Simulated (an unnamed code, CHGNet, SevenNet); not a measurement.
# HgO (P3₁21, No. 152; start mp-7826; the trigonal cinnabar-type form, not the orthorhombic one): equilibrium volume per atom by level of theory

No measured value is used here.

```json
[
 {"level (code)": "CHGNet 0.3.0 (CHGNet)", "value (Å³/atom)": "18.07"},
 {"level (code)": "SevenNet-0 (SevenNet)", "value (Å³/atom)": "18.29"},
 {"level (code)": "SevenNet-l3i5 (SevenNet)", "value (Å³/atom)": "18.05"},
 {"level (code)": "LDA (unnamed code)", "value (Å³/atom)": "15.43"},
 {"level (code)": "PBE (unnamed code)", "value (Å³/atom)": "18.88"},
 {"level (code)": "PBEsol (unnamed code)", "value (Å³/atom)": "16.49"},
 {"level (code)": "PBE-D3(BJ) (unnamed code)", "value (Å³/atom)": "17.10"},
 {"level (code)": "PBE-D4 (unnamed code)", "value (Å³/atom)": "17.10"}
]
```

Density-functional levels without +SOC have no spin–orbit coupling. CHGNet 0.3.0, SevenNet-0, SevenNet-l3i5, LDA, PBE, PBEsol, PBE-D3(BJ), PBE-D4: the relaxation could not lower the start's symmetry, so the cell can be a saddle point above a distorted one. The unnamed code's density-functional and Hartree–Fock values are scalar-relativistic unless marked +SOC, with PAW data made under PBE.

Machine-learned potentials (CHGNet 0.3.0, SevenNet-0, SevenNet-l3i5) are trained on DFT data, which may include these solids.

The start named mp-7826 is a Materials Project structure. Cinnabar-type HgO is a known phase.

The unnamed code is a first-principles code.
